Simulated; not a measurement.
zinc blende GaSb, (111) cell, on its own PBE lattice.

```yaml
crystal:
  lattice:
    - [4.39486, 0.00000, 0.00000]
    - [-2.19743, 3.80606, 0.00000]
    - [0.00000, 0.00000, 10.76038]
  atoms:
    - { symbol: Ga, position: [0.00000, 0.00000, 0.99997] }
    - { symbol: Sb, position: [0.00000, 0.00000, 0.25003] }
    - { symbol: Ga, position: [0.33333, 0.66667, 0.33331] }
    - { symbol: Sb, position: [0.33333, 0.66667, 0.58336] }
    - { symbol: Ga, position: [0.66667, 0.33333, 0.66664] }
    - { symbol: Sb, position: [0.66667, 0.33333, 0.91669] }
```

Values marked by level come from PBE (plane waves to 420 eV, PAW); PBE with spin-orbit coupling (plane waves to 420 eV, PAW); HSE06 (plane waves to 420 eV, PAW); HSE06 with spin-orbit coupling (plane waves to 420 eV, PAW). Geometries and values that name no level are of the first. Values not marked SOC have no spin–orbit coupling. Its k-point mesh 9×9×3, Fermi–Dirac width 0.01 eV. HSE06 ran on meshes of its own (6×6×2); its edges and gaps are taken over the mesh and over extra points off it, mostly where PBE has its edges.

All levels ran on one geometry.

```tsv
level	mesh	gap (eV)	valence edge over the mean potential (eV)	conduction edge (eV)
PBE	9×9×3	under 0.05	–	–
HSE06	6×6×2	0.43	1.92	2.35
PBE+SOC	9×9×3	under 0.05	–	–
HSE06+SOC	6×6×2	0.19	2.16	2.35
```
